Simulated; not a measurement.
Start of a relaxation of (SrSe)1/(PbSe)5 rock salt (001) superlattice on SrSe:

```
CELL_PARAMETERS angstrom
      4.45038     0.00000     0.00000
      0.00000     4.45038     0.00000
      0.00000     0.00000    18.49910
ATOMIC_POSITIONS crystal
  Sr 0.00000 0.00000 0.00000
  Se 0.50000 0.50000 0.00000
  Pb 0.50000 0.50000 0.16804
  Se 0.00000 0.00000 0.16804
  Pb 0.00000 0.00000 0.33402
  Se 0.50000 0.50000 0.33402
  Pb 0.50000 0.50000 0.50000
  Se 0.00000 0.00000 0.50000
  Pb 0.00000 0.00000 0.66598
  Se 0.50000 0.50000 0.66598
  Pb 0.50000 0.50000 0.83196
  Se 0.00000 0.00000 0.83196
```

Method: PBE (plane waves to 420 eV, PAW). Scalar-relativistic, without spin–orbit coupling. Its k-point mesh 7×7×2, Fermi–Dirac width 0.01 eV.

Held fixed: cell quantities a, b, angles; free forces relaxed under 0.02 eV/Å.

**Question.** What does it relax into, and how much energy is released?

**Answer.** The energy falls by 0.013 eV, and the end has space group P4/mmm, which the start had and the run cannot lower.

```
CELL_PARAMETERS angstrom
      4.45038     0.00000     0.00000
      0.00000     4.45038     0.00000
      0.00000     0.00000    18.68103
ATOMIC_POSITIONS crystal
  Sr 0.00000 0.00000 0.00000
  Se 0.50000 0.50000 0.00000
  Pb 0.50000 0.50000 0.16755
  Se 0.00000 0.00000 0.16758
  Pb 0.00000 0.00000 0.33386
  Se 0.50000 0.50000 0.33351
  Pb 0.50000 0.50000 0.50000
  Se 0.00000 0.00000 0.50000
  Pb 0.00000 0.00000 0.66614
  Se 0.50000 0.50000 0.66649
  Pb 0.50000 0.50000 0.83245
  Se 0.00000 0.00000 0.83242
```
